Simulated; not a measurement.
Results of revPBE (plane waves, PAW) for MgB4 (Pnma, No. 62).

Settings: plane-wave cutoff 520 eV, scalar-relativistic PAW data made under PBE.

Computed at the level's own relaxed cell.

Q: What does this level give for the volume per atom?

A: 
- volume per atom: 9.09 Å³/atom

Note: the bulk modulus comes from volumes at which shape and atoms were relaxed.

The computed numbers hold no vibrational or temperature effects.

Computing time: about 50 core-minutes (a rough figure).
